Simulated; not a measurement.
Given:

End structure of N on the (100) surface of silicon (p(2x2) alternately buckled dimers; a constructed slab, bottom: dihydride, held), one in a cell of 60 Å², started at the site 'bridge Si-Si (span 2.2 Å)':

```xyz
41
Lattice="7.7357 0.0000 0.0000 0.0000 7.7357 0.0000 0.0000 0.0000 30.0000" Properties=species:S:1:pos:R:3 pbc="T T T"
Si     1.9339     0.0000    10.5975
Si     5.8018     0.0000    10.5975
Si     1.9339     3.8679    10.5975
Si     5.8018     3.8679    10.5975
Si     1.9339     1.9339    11.9650
Si     5.8018     1.9339    11.9650
Si     1.9339     5.8018    11.9650
Si     5.8018     5.8018    11.9650
Si    -0.0197     1.9346    13.3283
Si     3.8876     1.9333    13.3283
Si    -0.0197     5.8012    13.3283
Si     3.8876     5.8025    13.3283
Si    -0.0339     0.0000    14.7007
Si     3.8973     0.0000    14.6927
Si    -0.0149     3.8679    14.6894
Si     3.8712     3.8679    14.6859
Si     1.9361     0.0000    15.9948
Si     5.7928     0.0000    16.1363
Si     1.9282     3.8679    16.0361
Si     5.7960     3.8679    16.0657
Si     1.9411     1.9075    17.3734
Si     5.7489     1.9708    17.4777
Si     1.9411     5.8282    17.3734
Si     5.7489     5.7650    17.4777
Si    -0.0045     2.0250    18.7739
Si     3.8095     2.1023    18.8500
Si    -0.0045     5.7108    18.7739
Si     3.8095     5.6335    18.8500
Si     0.5085     0.0000    19.8404
Si     3.3234     0.0000    19.7600
Si     1.0101     3.8679    19.7375
Si     3.3000     3.8679    20.4156
H      3.0709     0.0000     9.6500
H      0.7970     0.0000     9.6500
H      6.9388     0.0000     9.6500
H      4.6648     0.0000     9.6500
H      3.0709     3.8679     9.6500
H      0.7970     3.8679     9.6500
H      6.9388     3.8679     9.6500
H      4.6648     3.8679     9.6500
N      1.9387     0.0000    20.6789
```

Model: 41-atom slab, 10.8 Å thick at the start with caps and adatoms under the adsorbate (thin: gaps and levels are the slab's own), 3x3x1 mesh, Fermi-Dirac 0.01 eV, dipole correction, single point; on the structure that PBE left under its start's symmetry; spin-polarised, ending with about 0.3 μB a cell, a value that depends on the mesh; orders that need a larger cell were not tried, no spin-orbit, no U, no dispersion correction. The slab shows no gap over 0.04 eV on its mesh. The program's check for a lower electronic state was not made. At the end it is bonded to 2 Si. In D3-corrected PBE it is, or lies within 0.03 eV of, the lowest of the starts that converged.

A negative adsorption energy means that the adsorbate is more stable on the surface than in its reference.

**Question.** What change of the step from the bottom to the top vacuum level, against the clean slab does the program with r2SCAN, at the PBE geometry and the start's symmetry give?

**Answer.** 0.100 eV

**Question.** Predict the adsorption energy against ½ N2(g) at the same level from r2SCAN, at the PBE geometry and the start's symmetry.

**Answer.** -8.5 kcal/mol
